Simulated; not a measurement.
ScCuO2: response to strain

Consider ScCuO$_{2}$ (space group P6_3/mmc, No. 194; a = 3.203 Å, c = 11.284 Å). Axes: x lies along a and z along c of the hexagonal cell.

Strains are applied to the cell and any free atomic positions relax; under biaxial strain the out-of-plane vector relaxes too.

Computed with PBEsol, no spin-orbit coupling.

Notes on the quantities. pressure: mean of the normal stresses, compression positive.

| case | pressure | volume per atom | width of the top valence band |
|---|---|---|---|
| base | 0.0 kbar | 12.53 Å³ | 0.60 eV |
| biaxial strain +0.75 %, plane normal [001], relaxed out of plane | -11.2 kbar | 12.67 Å³ | 0.58 eV |
| biaxial strain +1.50 %, plane normal [001], relaxed out of plane | -21.8 kbar | 12.80 Å³ | 0.55 eV |
| biaxial strain +2.25 %, plane normal [001], relaxed out of plane | -31.9 kbar | 12.94 Å³ | 0.53 eV |
| biaxial strain +3.00 %, plane normal [001], relaxed out of plane | -41.5 kbar | 13.07 Å³ | 0.51 eV |

The levels and masses belong to the bands next to the band gap. No phonon test of stability was made. No Hubbard U is applied. All final runs are without spin polarisation.
